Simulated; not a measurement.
A computed series for PbI2: alloy series

Base system: PbI$_{2}$ in the CdI2 type structure (space group P-3m1, No. 164; a = 4.440 Å, c = 6.742 Å; layered).

The other end (x = 1) is SiI2 in the CdI2 type structure (space group P-3m1, No. 164; a hypothetical phase, not in the database extracts checked): 30.70 Å³/atom, gap 1.25 eV; this end may not be an ambient phase.

Si replaces a fraction x of Pb; each row is one arrangement (x, atoms in the cell, starting space group or random), with cell and atoms relaxed within the starting symmetry. This holds Pb and Si on inversion centres, so off-centre shifts driven by their lone pairs were not allowed.

Calculations: PBEsol-D3(BJ), no SOC, earlier PAW set.

Notes on the quantities. gap character: in this cell's own zone, which can be folded; mixing energy: against an end that may be hypothetical.

```json
[
 {"change": "base", "band gap": "1.92 eV", "gap character": "–", "mixing energy": "–"},
 {"change": "x(Si) = 0.5, 6 atoms, P2/m", "band gap": "1.49 eV", "gap character": "direct at Y₂", "mixing energy": "+16 meV/atom"},
 {"change": "x(Si) = 0.5, 6 atoms, C2/m", "band gap": "1.46 eV", "gap character": "direct at Y₂", "mixing energy": "+20 meV/atom"},
 {"change": "x(Si) = 0.5, 6 atoms, P-3m1", "band gap": "?", "gap character": "?", "mixing energy": "?"}
]
```

Task: Some entries are withheld; estimate them.

Result: 
- x(Si) = 0.5, 6 atoms, P-3m1, band gap: 1.34 eV
- x(Si) = 0.5, 6 atoms, P-3m1, gap character: direct at Γ
- x(Si) = 0.5, 6 atoms, P-3m1, mixing energy: +18 meV/atom

Each cell is one ordered arrangement of few atoms, which overstates ordering effects compared with a random alloy. With I and Pb present, leaving out spin-orbit coupling can change the band edges. No phonon test of stability was made. The program warned that a D3 coordination switch lies within reach, so dispersion energies are less smooth here. k-point labels follow each cell's own Brillouin zone.
